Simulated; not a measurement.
A geometry from early in the relaxation of Ti on the 1x1 (110) surface of rutile TiO2 (cut with top plane O), one in a 2x1 cell, started at the site 'over O at depth 1.2 Å'.

Host crystal: rutile TiO2, with a band gap (PBE, scalar-relativistic without spin-orbit coupling).

```xyz
49
Lattice="5.9276 0.0000 0.0000 0.0000 6.5669 0.0000 0.0000 0.0000 31.5000" Properties=species:S:1:pos:R:3 pbc="T T T"
O      0.0000     0.0000     9.4086
O      2.9638     0.0000     9.4086
O      1.4819     4.5210    10.6043
O      4.4457     4.5210    10.6043
O      1.4819     2.0459    10.6043
O      4.4457     2.0459    10.6043
Ti     0.0000     3.2835    10.9718
Ti     2.9638     3.2835    10.9718
Ti     1.4819     0.0000    10.4724
Ti     4.4457     0.0000    10.4724
O      0.0000     0.0000    11.9874
O      2.9638     0.0000    11.9874
O      0.0000     3.2835    12.7686
O      2.9638     3.2835    12.7686
O      1.4819     1.2866    14.0409
O      4.4457     1.2866    14.0409
O      1.4819     5.2803    14.0409
O      4.4457     5.2803    14.0409
Ti     0.0000     0.0000    13.8008
Ti     2.9638     0.0000    13.8008
Ti     1.4819     3.2835    14.2264
Ti     4.4457     3.2835    14.2264
O      0.0000     3.2835    15.3565
O      2.9638     3.2835    15.3565
O      0.0000     0.0000    16.1435
O      2.9638     0.0000    16.1435
O      1.4819     4.5700    17.4591
O      4.4457     4.5700    17.4591
O      1.4819     1.9969    17.4591
O      4.4457     1.9969    17.4591
Ti     0.0000     3.2835    17.6992
Ti     2.9638     3.2835    17.6992
Ti     1.4819     0.0000    17.2736
Ti     4.4457     0.0000    17.2736
O      0.0000     0.0000    18.7314
O      2.9638     0.0000    18.7314
O      0.0000     3.2835    19.5126
O      2.9638     3.2835    19.5126
O      1.4819     1.2376    20.8957
O      4.4457     1.2376    20.8957
O      1.4819     5.3293    20.8957
O      4.4457     5.3293    20.8957
Ti     0.0000     0.0000    20.5282
Ti     2.9638     0.0000    20.5282
Ti     1.4819     3.2835    21.0276
Ti     4.4457     3.2835    21.0276
O      0.0000     3.2835    22.0913
O      2.9638     3.2835    22.0913
Ti     1.4819     1.2376    23.6114
```

Set-up: 49 atoms, 12.7 Å thick at the start under the adsorbate; mesh 4x3x1; 0.01 eV smearing; dipole correction on; one frame; symmetry of the start imposed; spin-polarised, no spin-orbit, no U, no dispersion correction.

Problem. Which of the free atoms feel forces over three tenths of the largest in PBE run with an electronic-structure code, and what are they? Held atoms (counted from 1): 1, 2, 3, 4, 5, 6, 7, 8, 9, 10, 11, 12, 13, 14, 15, 16, 17, 18, 19, 20, 21, 22, 23, 24.

Solution. 

```tsv
atom	Fx (eV/Å)	Fy	Fz
Ti45	0.00	0.55	-1.23
Ti49	0.00	0.61	-1.19
O47	0.16	-0.32	1.03
O48	-0.16	-0.32	1.03
O39	0.00	0.37	1.01
Ti46	0.00	0.01	-1.03
Ti43	-0.39	-0.37	-0.28
Ti44	0.39	-0.37	-0.28
O37	0.00	-0.03	0.42
O38	0.00	-0.03	0.42
```
